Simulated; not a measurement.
BN (I-4m2), PBE, rigid bands: Condition of this run: uniaxial stress along [001] of -45 GPa (compression positive) (the target of the relaxation). band gap 3.82 eV, N_c = 1.50e19 cm⁻³ and N_v = 5.35e19 cm⁻³ at 300 K, conductivity masses along y (a = (0.00, 1.79, 1.92) Å; b = (1.79, 0.00, 1.92) Å; c = (1.79, 1.79, 0.00) Å) of 0.454 mₑ (electrons) and 0.537 mₑ (holes). Take k_BT = 0.02585 eV.

Q: A film of it is 8 nm thick, with its normal along the direction named. Estimate the confinement energies in an infinite well.

A: ħ²π²/(2m t²) = 0.376 eV·nm²/(m/mₑ × t²) gives 12.9 meV for electrons and 10.9 meV for holes, so the gap would widen to about 3.84 eV. Finite barriers and nonparabolic bands lower this, and with several valleys or bands the heaviest mass along the normal sets the lowest level, not this average.

Q: Find the intrinsic carrier density and the intrinsic Fermi level.

A: n_i = √(N_c N_v) exp(−E_g/2k_BT) = 2.83e19 × exp(−73.88) = 2.3e-13 cm⁻³. The level lies (k_BT/2) ln(N_v/N_c) = 16 meV from mid-gap (positive towards the conduction band). Each 0.1 eV added to the gap lowers n_i by a factor of 6.9.

Q: What thermal injection velocity √(2k_BT/πm) limits a ballistic channel along the direction named?

A: 7.98e6 cm/s for electrons and 7.34e6 cm/s for holes, a ratio of √(m_h/m_e) = 1.09, for dilute carriers.

Rigid, parabolic bands with the computed gap; masses take one relaxation time for all states. Spin-orbit coupling is left out. Geometry: cell and atoms relaxed with PBEsol.
